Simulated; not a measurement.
# (SrTiO3)5/(KTaO3)1 cubic perovskite (001) superlattice on KTaO3 (untilted, as the cell's symmetry holds it, where a distortion can lie lower)

A (001) superlattice of 5 unit cells of SrTiO3 and 1 of KTaO3 (both in the cubic perovskite type), in-plane lattice that of KTaO3; the cell holds Sr5O18Ti5K1Ta1 (untilted, as the cell's symmetry holds it, where a distortion can lie lower).

The numbers are results of PBE (plane waves to 420 eV, PAW), not measurements. No spin–orbit coupling; the runs are not spin-polarised. Its k-point mesh 9×9×2, Fermi–Dirac width 0.05 eV.

* **period**: 23.57 Å
* **in-plane lattice vector**: 4.025 Å
* **strain of bulk SrTiO3 held on this lattice, in plane and along the normal**: +2.24 %, then -1.30 %

```yaml
crystal:
  lattice:
    - [4.02460, 0.00000, 0.00000]
    - [0.00000, 4.02460, 0.00000]
    - [0.00000, 0.00000, 23.57215]
  atoms:
    - { symbol: Sr, position: [0.00000, 0.00000, 0.00495] }
    - { symbol: O, position: [0.50000, 0.50000, 0.99845] }
    - { symbol: Ti, position: [0.50000, 0.50000, 0.08493] }
    - { symbol: O, position: [0.50000, 0.00000, 0.08146] }
    - { symbol: O, position: [0.00000, 0.50000, 0.08146] }
    - { symbol: Sr, position: [0.00000, 0.00000, 0.16865] }
    - { symbol: O, position: [0.50000, 0.50000, 0.16408] }
    - { symbol: Ti, position: [0.50000, 0.50000, 0.25082] }
    - { symbol: O, position: [0.50000, 0.00000, 0.24695] }
    - { symbol: O, position: [0.00000, 0.50000, 0.24695] }
    - { symbol: Sr, position: [0.00000, 0.00000, 0.33393] }
    - { symbol: O, position: [0.50000, 0.50000, 0.32973] }
    - { symbol: Ti, position: [0.50000, 0.50000, 0.41647] }
    - { symbol: O, position: [0.50000, 0.00000, 0.41254] }
    - { symbol: O, position: [0.00000, 0.50000, 0.41254] }
    - { symbol: Sr, position: [0.00000, 0.00000, 0.49968] }
    - { symbol: O, position: [0.50000, 0.50000, 0.49538] }
    - { symbol: Ti, position: [0.50000, 0.50000, 0.58182] }
    - { symbol: O, position: [0.50000, 0.00000, 0.57793] }
    - { symbol: O, position: [0.00000, 0.50000, 0.57793] }
    - { symbol: Sr, position: [0.00000, 0.00000, 0.66608] }
    - { symbol: O, position: [0.50000, 0.50000, 0.66102] }
    - { symbol: Ti, position: [0.50000, 0.50000, 0.74575] }
    - { symbol: O, position: [0.50000, 0.00000, 0.74121] }
    - { symbol: O, position: [0.00000, 0.50000, 0.74121] }
    - { symbol: K, position: [0.00000, 0.00000, 0.82471] }
    - { symbol: O, position: [0.50000, 0.50000, 0.83075] }
    - { symbol: Ta, position: [0.50000, 0.50000, 0.91314] }
    - { symbol: O, position: [0.50000, 0.00000, 0.91797] }
    - { symbol: O, position: [0.00000, 0.50000, 0.91797] }
```
